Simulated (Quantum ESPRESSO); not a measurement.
A self-consistent single point of Fe (Im-3m, 1 atom in the cell) with Quantum ESPRESSO.

Level of theory: PBE, SSSP 1.1.2 precision (PBE) pseudopotentials (plane waves; Quantum ESPRESSO).

```yaml
crystal:
  lattice:
    - [-1.43070, 1.43070, 1.43070]
    - [1.43070, -1.43070, 1.43070]
    - [1.43070, 1.43070, -1.43070]
  atoms:
    - { symbol: Fe, position: [0.00000, 0.00000, 0.00000], spin: 2.5 }
```
(The spins are starting values, not results.)

Reference input (self-consistent single point, DFT, PBE, plane waves, PSlibrary PAW (PBE) pseudopotentials): ecutwfc = 55 Ry; ecutrho = 330 Ry; occupations = smearing; smearing = gaussian; degauss = 0.0073499 Ry; nspin = 2; potentials = {Fe: Fe.pbe-n-kjpaw_psl.1.0.0.UPF}; K_POINTS = automatic 8 8 8 0 0 0; conv_thr = 1e-10 Ry; mixing_beta = 0.4. This run's input differs from it in these lines:

```diff
@@ -12,4 +12,4 @@
    ntyp = 1
-   ecutwfc = 55
-   ecutrho = 330
+   ecutwfc = 40
+   ecutrho = 440
    occupations = 'smearing'
@@ -18,3 +18,3 @@
    nspin = 2
-   starting_magnetization(1) = 0.312
+   starting_magnetization(1) = 0.156
 /
@@ -25,3 +25,3 @@
 ATOMIC_SPECIES
-Fe    55.8450  Fe.pbe-n-kjpaw_psl.1.0.0.UPF
+Fe    55.8450  Fe.pbe-spn-kjpaw_psl.0.2.1.UPF
 ATOMIC_POSITIONS {bohr}
```

Output (repeated stretches shortened):

```
     Self-consistent Calculation

     iteration #  1     ecut=    40.00 Ry     beta= 0.40

     Threshold (ethr) on eigenvalues was too large:
     Diagonalizing with lowered threshold

     total energy              =    -329.17309920 Ry
     estimated scf accuracy    <       0.01964013 Ry

     total magnetization       =     2.35 Bohr mag/cell
     absolute magnetization    =     2.37 Bohr mag/cell

     iteration #  2     ecut=    40.00 Ry     beta= 0.40

     negative rho (up, down):  0.000E+00 2.700E-05

     total energy              =    -329.17866841 Ry
     estimated scf accuracy    <       0.01026570 Ry

   [... lines left out ...]

   [... 7 blocks of this kind left out ...]

     iteration # 11     ecut=    40.00 Ry     beta= 0.40

     negative rho (up, down):  0.000E+00 1.559E-04

     total energy              =    -329.18424427 Ry
     estimated scf accuracy    <          3.7E-10 Ry

     total magnetization       =     2.36 Bohr mag/cell
     absolute magnetization    =     2.50 Bohr mag/cell

     iteration # 12     ecut=    40.00 Ry     beta= 0.40

     negative rho (up, down):  0.000E+00 1.557E-04

     Magnetic moment per site  (integrated on atomic sphere of radius R)
     atom   1 (R=0.413)  charge= 14.4452  magn=  2.4236
     End of self-consistent calculation

     the Fermi energy is    17.7035 ev

!    total energy              =    -329.18424443 Ry
     estimated scf accuracy    <          4.1E-11 Ry
     smearing contrib. (-TS)   =      -0.00037375 Ry
     internal energy E=F+TS    =    -329.18387068 Ry

     total magnetization       =     2.36 Bohr mag/cell
     absolute magnetization    =     2.50 Bohr mag/cell

     convergence has been achieved in  12 iterations

     negative rho (up, down):  0.000E+00 1.557E-04

     Forces acting on atoms (cartesian axes, Ry/au):

     atom    1 type  1   force =     0.00000000    0.00000000    0.00000000

     Total force =     0.000000     Total SCF correction =     0.000000

     negative rho (up, down):  0.000E+00 1.557E-04
          total   stress  (Ry/bohr**3)                   (kbar)     P=     -693.31
  -0.00471299   0.00000000   0.00000000         -693.31        0.00        0.00
   0.00000000  -0.00471299   0.00000000            0.00     -693.31        0.00
   0.00000000   0.00000000  -0.00471299            0.00        0.00     -693.31

   JOB DONE.
```

The run converged in 12 iterations. Against the reference run the pressure goes from -2.72 to -69.33 GPa and the size of the net moment hardly changes (2.35 to 2.36 μB/atom). The large negative pressure is mostly an artefact, not a property of iron: this potential also treats the 3s and 3p electrons as valence (16 electrons instead of 8), for which 40 Ry is far too low a cutoff, and the incomplete basis adds a spurious (Pulay) stress.

The starting cell has typed, rounded lattice constants, without a prior relaxation at this level. Its lattice was rescaled by up to half a per cent. With one magnetic atom in the cell only a parallel order is possible.
